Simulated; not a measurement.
Input:

```xyz
10
Lattice="3.1808 0.0000 0.0000 0.0000 4.4983 0.0000 0.0000 0.0000 21.3615" Properties=species:S:1:pos:R:3 pbc="T T T"
N      2.3856     2.2038     7.4654
Ga     0.7952     1.3029     7.7060
N      3.9759     4.4395     9.0772
Ga     2.3856     3.3348     9.0469
N      5.5663     6.7144    10.6808
Ga     3.9759     5.5851    10.6808
N      7.1567     8.9378    12.2843
Ga     5.5663     7.8331    12.3146
N      8.7471    11.2004    13.8961
Ga     7.1567    10.2995    13.6555
```

No spin polarisation.

Calculations: PBEsol/PAW, scalar-relativistic without spin-orbit coupling, earlier PAW set. k-mesh 10×7×1 (Γ-centred); smearing 0.05 eV (Fermi–Dirac). The cell is a slab with vacuum along z.

Task: Predict the gap character, band gap, layer's space group and smallest direct gap.

Result: Gap character: indirect, Γ–Z (40 % along) → Γ, where Z = (0, −0.5, 0) lies in the slab's plane, along the second cell axis, not along the vacuum
Band gap: 1.53 eV
Layer's space group (with vacuum): Pmm2 (No. 25)
Smallest direct gap: 1.66 eV

Whether these cells are dynamically stable was not tested. The cell was made from GaN in the zinc blende structure (space group F-43m, No. 216) by this change: a free-standing slab of 5 layers (10 atoms, 2 a layer) is cut normal to [110], with 15 Å of vacuum and the in-plane cell held at bulk. This is not the structure that GaN has at room temperature and ambient pressure.
